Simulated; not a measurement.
## Element substitutions in MoSe2

Start from MoSe₂ in the 2H-MoS2 type structure (space group P6_3/mmc, No. 194; layered, stacked along the Cartesian z axis).

```yaml
crystal:
  lattice:
    - [3.27711, 0.00000, 0.00000]
    - [-1.63855, 2.83806, 0.00000]
    - [0.00000, 0.00000, 12.73180]
  atoms:
    - { symbol: Mo, position: [0.33333, 0.66667, 0.25000] }
    - { symbol: Mo, position: [0.66667, 0.33333, 0.75000] }
    - { symbol: Se, position: [0.33333, 0.66667, 0.61852] }
    - { symbol: Se, position: [0.66667, 0.33333, 0.11852] }
    - { symbol: Se, position: [0.66667, 0.33333, 0.38148] }
    - { symbol: Se, position: [0.33333, 0.66667, 0.88148] }
```

Each row replaces one element on all its sites; cell and atoms are relaxed.

Calculations: DFT with PBE-D3(BJ), PAW potentials and a 420 eV plane-wave cutoff, no SOC.

### Question
Only one of these has no band gap. Which?
A) Se → Te
B) Mo → Re
C) Mo → W

### Answer
B, Mo → Re. Computed: Se → Te: 0.60 eV; Mo → Re: zero; Mo → W: 0.87 eV

With Te and W present, leaving out spin-orbit coupling can change the band edges. No phonon test of stability was made. As relaxed here, ReSe2 is a hypothetical phase, not in the database extracts checked. The final runs are not spin-polarised. ReSe2 has a high density of states at the Fermi level and may be magnetic at this level. The program warned that a D3 coordination switch lies within reach, so dispersion energies are less smooth here.
